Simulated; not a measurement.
Response to strain in AlN

Base system: AlN in the zinc blende structure (space group F-43m, No. 216; a = 4.3423 Å). Axes: x, y, z lie along the cube axes.

Strains are applied to the cell along z, with its lengths along x and y held fixed, and any free atomic positions relax.

Method: LDA, spin-orbit coupling left out.

| variant | band gap | gap character | electron mass |
|---|---|---|---|
| base | 3.25 eV | – | 0.52 mₑ along k, 0.32 mₑ across (at X) |
| uniaxial strain ε_zz = −3.00 % | 3.09 eV | indirect, Γ → M | 0.49 mₑ along k, 0.33 mₑ across (at X) |
| uniaxial strain ε_zz = −2.00 % | 3.14 eV | indirect, Γ → M | 0.50 mₑ along k, 0.33 mₑ across (at X) |
| uniaxial strain ε_zz = −1.50 % | 3.17 eV | indirect, Γ → M | 0.50 mₑ along k, 0.33 mₑ across (at X) |
| uniaxial strain ε_zz = −1.00 % | 3.20 eV | indirect, Γ → M | 0.51 mₑ along k, 0.32 mₑ across (at X) |
| uniaxial strain ε_zz = +0.50 % | 3.23 eV | indirect, Γ → X | 0.52 mₑ along k, 0.32 mₑ across (at X) |
| uniaxial strain ε_zz = +1.00 % | 3.22 eV | indirect, Γ → X | 0.52 mₑ along k, 0.32 mₑ across (at X) |
| uniaxial strain ε_zz = +2.00 % | 3.18 eV | indirect, Γ → X | 0.52 mₑ along k, 0.33 mₑ across (at X) |
| uniaxial strain ε_zz = +2.50 % | 3.16 eV | indirect, k = (0.077, 0.077, 0.154) in the run's primitive reciprocal basis → X (Γ lies only 0.005 eV below the valence band top) | 0.51 mₑ along k, 0.33 mₑ across (at X) |
| uniaxial strain ε_zz = +3.00 % | 3.15 eV | indirect, k = (0.077, 0.077, 0.154) in the run's primitive reciprocal basis → X | 0.51 mₑ along k, 0.33 mₑ across (at X) |

Masses are band curvatures over ±0.01 Å⁻¹ around the edge. Along k means along the line from Γ to the band edge. Stability against distortions was not tested. This is not the structure that AlN has at room temperature and ambient pressure. Labels in the gap column are those of the standard path for the cell's own space group. In the mass column, X is the cubic cell's label: under compression, the X point along z is the one called M in the gap column.
